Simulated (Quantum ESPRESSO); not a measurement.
A working Quantum ESPRESSO input for CdSiP2 (I-42d, 8 atoms in the cell) (DFT, PBE, plane waves, GBRV 1.5 ultrasoft (PBE) pseudopotentials):

```fortran
&control
    calculation = 'scf'
    prefix = 'CdSiP2'
    outdir = './out'
    pseudo_dir = './'
    tprnfor = .true.
    tstress = .true.
/
&system
    ibrav = 0
    nat = 8
    ntyp = 3
    ecutwfc = 40
    ecutrho = 200
    occupations = 'smearing'
    smearing = 'fd'
    degauss = 0.0073499
/
&electrons
    conv_thr = 1.0e-11
/
ATOMIC_SPECIES
Cd   112.4140  cd_pbe_v1.uspp.F.UPF
Si    28.0850  si_pbe_v1.uspp.F.UPF
P     30.9738  p_pbe_v1.5.uspp.F.UPF
ATOMIC_POSITIONS angstrom
Cd    0.0000000000    2.7652830000    2.7247630000
Cd    0.0000000000    0.0000000000    0.0000000000
Si    2.7652830000    0.0000000000    2.7247630000
Si    0.0000000000    0.0000000000    5.4495260000
P     1.3826415000    1.4235676884   -1.3623815000
P     1.3826415000    1.3417153116    4.0871445000
P     4.1069983116    1.3826415000    1.3623815000
P    -1.3417153116    1.3826415000    6.8119075000
K_POINTS automatic
6 6 6  0 0 0
CELL_PARAMETERS bohr
  -5.2256275271     5.2256275271    10.2981116490
   5.2256275271    -5.2256275271    10.2981116490
   5.2256275271     5.2256275271   -10.2981116490
```

The run converged in 12 iterations: free energy E − TS -4228.0589 eV; top of the valence band (on the code's own zero) 7.31 eV; gap on the k-point mesh 1.27 eV; pressure 4.14 GPa; largest force (vector length) 2.480 eV/Å. Each of these slips is then made, one at a time:

(1)
```diff
-    ntyp = 3
+    ntyp = 4
```

(2)
```diff
-  -5.2256275271     5.2256275271    10.2981116490
-   5.2256275271    -5.2256275271    10.2981116490
-   5.2256275271     5.2256275271   -10.2981116490
+  -2.7652834813     2.7652834813     5.4495260578
+   2.7652834813    -2.7652834813     5.4495260578
+   2.7652834813     2.7652834813    -5.4495260578
```

Problem. What happens in each case?

Solution. 
(1) A species count that does not match the list of species. The program stopped before any SCF iteration.
```
Error in routine  card_atomic_species (5010):
cannot read atomic specie from: ATOMIC_POSITIONS angstrom
```

(2) Cell lengths in the wrong unit (bohr against Å). The program stopped before any SCF iteration.
```
Error in routine cdiaghg (65):
S matrix not positive definite
```

The starting cell was generated: these elements placed on a structure prototype, without a prior relaxation; it need not be a known phase or ordering of this composition. Its lattice was rescaled by a random factor within 2.5 % of one. In the base run, with a pressure of about 4 GPa the cell is away from its equilibrium volume at this level. In the base run, forces exceed 1 eV/Å.

Left out of this page: 4 runs of the series outside the window shown, repeating another row's setting, or not comparable; 1 run of the series stopped by limits of time or memory.
